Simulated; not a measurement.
## HfO2: thickness series

The parent structure is HfO2 in the fluorite structure (space group Fm-3m, No. 225; a = 5.0981 Å). Axes: x, y, z lie along the cube axes.

Free-standing slabs (3 atom(s) a layer) normal to [111] with 15 Å of vacuum; in-plane cell held at bulk.

All numbers come from Kohn–Sham DFT with the PBE functional, run with PAW and 420 eV plane waves, no spin-orbit coupling, earlier PAW set.

Candidates:
(a) 6 layers
(b) 4 layers
(c) 1 layer

Before the change:

The band gap comes out as 3.75 eV.

Task: Order them by band gap, lowest first.

Result: (c) 1 layer (3.55 eV), (a) 6 layers (3.89 eV), (b) 4 layers (4.02 eV)

Spin-orbit coupling, missing from the scalar runs, can matter with Hf. No phonon test of stability was made. This is not the structure that HfO2 has at room temperature and ambient pressure.
